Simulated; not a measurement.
Band offsets of ZnSe less ZnS at a (001) junction, both in the zinc blende type on the lattice of ZnSe, plain interfaces, from a 14/4 superlattice relaxed at PBE. Every level ran on PBE geometries; HSE06 on the two bulk cells alone, with coarser meshes.

Values marked by level come from PBE (plane waves to 420 eV, PAW); r2SCAN (plane waves to 500 eV, PAW); HSE06 (plane waves to 420 eV, PAW). Geometries and values that name no level are of the first. No spin–orbit coupling; PBE gaps are too small against experiment. Its k-point mesh 6×6×1, Fermi–Dirac width 0.01 eV. HSE06 ran on meshes of its own (5×5×4); its edges and gaps are taken over the mesh and over extra points off it, mostly where PBE has its edges.

```csv
level,valence offset (eV),conduction offset (eV)
PBE,+0.21,-0.24
r2SCAN,+0.21,-0.22
"HSE06 edges, PBE line-up",…,…
```

Q: What belongs in the gaps?

A: 
- HSE06 edges, PBE line-up, valence offset (eV): +0.29
- HSE06 edges, PBE line-up, conduction offset (eV): -0.25

Against the last row, PBE's valence offset differs by -0.08 eV and its conduction offset by +0.01 eV (PBE less that row).
